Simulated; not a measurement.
## PtSe2: energy against strain

PtSe2 (1T layered, P-3m1, 18.701 Å³/atom at rest, c along z) under an equal strain ε in the (0001) plane with the normal axis free, as in a coherent film. PBEsol-D3(BJ) in a plane-wave DFT program (PAW, default set), 420 eV, 18×18×13 Γ-centred mesh, Fermi-Dirac smearing 0.10 eV; ions are relaxed within the symmetry of each cell.

Here s stands for strain and y for E less E0.

```csv
strain (%),E less E0 (meV/atom)
-1.50,5.94
-1.00,2.66
-0.50,0.68
0.00,0.00
0.50,0.59
1.00,2.42
1.50,5.48
3.00,?
```

Fit y of the 7 rows that show it with a parabola. Least squares gives y = 0.001 - 0.1393·s + 2.5376·s². Residuals (row less fit): 0.020, -0.018, -0.025, -0.001, 0.024, 0.021, -0.022; standard error 0.027 (degrees of freedom: 4). Twice the quadratic coefficient over the volume, 2 × 2.5376 meV × 10⁴ × 0.1602 / 18.701 Å³, is twice the biaxial elastic modulus of this plane = 435 ± 2.0 GPa.

### Question
Predict the withheld y at s = 3.00 from the fit, and compare with the calculation.

### Answer
y = 0.001 - 0.1393 × 3.0 + 2.5376 × 3.0² = 22.421 meV/atom. The calculation gives 21.70 meV/atom, 0.721 meV/atom below the prediction (3.3 % of the calculated value). The row lies outside the fitted rows, so this is an extrapolation. From the scatter of the fitted rows alone, a prediction at this place has a standard error of 0.102 meV/atom, so the miss is 7.1 times that.

One order more, fitted to all 13 runs of the series, follows each within 0.02, so the miss is the next term of a smooth law. This level leaves no gap over 0.05 eV at strain -1.50, -1.00, -0.50, 0.00, 0.50, 1.00, 1.50, 3.00, where the mesh may be coarse. Rows are the converged runs of the series near zero and its far end; series whose fitted rows scatter by over a few per cent of the range, as at a crossing or softening among them, aren't shown in this form. Most that stay on the fit to the last digits aren't either.
